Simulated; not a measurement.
Unnamed-code run on LuAu4 (I4, 5 atoms in the cell): self-consistent single point.

Computed with LDA (PW92), default PAW files made with PBE (plane waves; the unnamed code).

```
LuAu4
1.0
   -3.33299     3.33299     2.06013
    3.33299    -3.33299     2.06013
    3.33299     3.33299    -2.06013
Lu Au
1 4
Cartesian
  0.00000   0.00000   0.05000
  2.65859   1.33420   0.00000
  0.67440   1.99879   2.06013
  1.99879  -0.67440   2.06013
  1.33420   4.00739   0.00000
```

Reference input (self-consistent single point, DFT, LDA (PW92), plane waves, default PAW files made with PBE): basis.ecutwfc = 30.9 Ry; kpoints.mp_grid.grid = 7 7 7; hamiltonian.xc = lda; hamiltonian.pseudopotentials = {kind: paw} (the program's default PAW files); scf.occupations.method = fermi_dirac; scf.occupations.width = 0.0073 Ry. This run's input differs from it in these lines:

Unnamed-code input:
```diff
@@ -15,3 +15,3 @@
   mp_grid:
-    grid: [7, 7, 7]
+    grid: [5, 5, 5]
 hamiltonian:
@@ -22,4 +22,3 @@
   occupations:
-    method: fermi_dirac
-    width: 0.0073 Ry
+    method: tetrahedron
 output:
```

Log, with long lists cut:

```
SCF iter   1: F=—  HF=-65955.847030 eV  |F-HF|=—  |Δ(HF+E_count)|=         —  Δρ=7.19e-3  dr2=4.40e-2  ethr=1.77e-3  ⟨swp⟩=5.5  Hψ=5728  notcnv=0  defer=8
all-band conjugate gradients solve this SCF's bands
preconditioner: auto → Kerker (q_TF=auto, 2.773 Å⁻¹)
SCF iter   2: F=—  HF=-65955.836007 eV  |F-HF|=—  |Δ(HF+E_count)|=   1.10e-2  Δρ=3.42e-3  dr2=7.89e-3  ethr=4.35e-5  ⟨swp⟩=3.0  Hψ=2890  notcnv=0  defer=101
SCF iter   3: F=—  HF=-65955.834641 eV  |F-HF|=—  |Δ(HF+E_count)|=   1.37e-3  Δρ=9.22e-4  dr2=5.40e-4  ethr=7.81e-6  ⟨swp⟩=2.7  Hψ=2042  notcnv=0  defer=101
   [... lines left out ...]
SCF iter   7: F=—  HF=-65955.834259 eV  |F-HF|=—  |Δ(HF+E_count)|=   4.46e-6  Δρ=1.57e-5  dr2=1.99e-7  ethr=5.16e-9  ⟨swp⟩=3.5  Hψ=2604  notcnv=0  defer=101
SCF iter   8: F=-65955.834260 eV  HF=-65955.834260 eV  |F-HF|=3.54e-9  |Δ(HF+E_count)|=   9.59e-7  Δρ=2.53e-6  dr2=6.12e-9  ethr=9.90e-11  ⟨swp⟩=9.8  Hψ=8040  notcnv=0
the band table was not solved further: it holds the bands as the self-consistency loop left them (on a frozen-density pass, as that pass's own solve left …
SCF 1 converged in 8 iterations: F = -65955.834260 eV  dr2 = 6.12e-9
Stability not checked (fill_not_monotonic)
Free energy (F): -65955.834260 eV
Internal energy: -65955.834260 eV  (E = F + TS)
E sigma→0 (E₀):  -65955.834260 eV
Fermi energy:    19.474337 eV
--- Forces (eV/Å), atoms counted from 1 ---
  atom   1  Lu     0.00000000     0.00000000    -0.38419291
  atom   2  Au    -0.00377320    -0.00138063     0.09603956
  atom   3  Au     0.00377320     0.00138063     0.09603956
  atom   4  Au     0.00138063    -0.00377320     0.09603956
  atom   5  Au    -0.00138063     0.00377320     0.09603956
--- Stress (GPa, compression-positive) ---
       -6.645632       0.000000       0.000000
       -0.000000      -6.645632       0.000000
        0.000000       0.000000      -6.531411
  P = ⅓ Tr σ = -6.6076 GPa (-66.076 kbar)
  The stress holds the Pulay correction. Without it, at fixed plane waves, as pw.x and ABINIT print it: P = -6.6515 GPa
```

The run converged in 8 iterations. Against the reference run the free energy goes up by 3.8 meV/atom, the pressure goes from -6.42 to -6.61 GPa and the largest force hardly changes (0.377 to 0.384 eV/Å). Most of the rise in free energy comes from the entropy term of the reference's smearing, which the tetrahedron method lacks: the energies extrapolated to zero width nearly agree (-65955.832 eV per cell in the reference, -65955.834 eV here). In a metal, forces and stress under the tetrahedron method need not agree with the slope of its energy, so the change in pressure isn't due to the mesh alone.

The starting cell comes from a database of computed structures (which also holds hypothetical and non-ambient phases and stackings), without a prior relaxation at this level. Its lattice was rescaled by up to half a per cent. One atom was moved a little off its site on purpose. With a pressure of about -7 GPa the cell is away from its equilibrium volume at this level. The unnamed code's pressure includes its estimate of the finite-basis (Pulay) stress.
